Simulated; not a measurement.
Base system: MoSi₂ (space group I4/mmm, No. 139; relaxed with 0.1 eV smearing).

```yaml
crystal:
  lattice:
    - [-1.60839, 1.60839, 3.93729]
    - [1.60839, -1.60839, 3.93729]
    - [1.60839, 1.60839, -3.93729]
  atoms:
    - { symbol: Mo, position: [0.00000, 0.00000, 0.00000] }
    - { symbol: Si, position: [0.33508, 0.33508, 0.00000] }
    - { symbol: Si, position: [0.66492, 0.66492, 0.00000] }
```

Cartesian axes are those of the cell as printed.

Calculations: plane-wave PAW DFT at the PBE level (unnamed code 420 eV), spin-orbit coupling left out.

Before the change:

```
Item       Result
--------  -------
Pressure  0.0 GPa
```

Modification: the cell is stretched by 1.91 % along x with no lateral relaxation; the atoms relax in the strained cell.

### Question
Estimate the effect on the energy relative to the base.

### Answer
The energy increases by 5.8 meV/atom.

### Question
Estimate the effect on the pressure.

### Answer
The pressure (mean of the normal stresses, compression positive) goes from zero to -3.5 GPa.

Stability against distortions was not tested. The final runs are not spin-polarised.
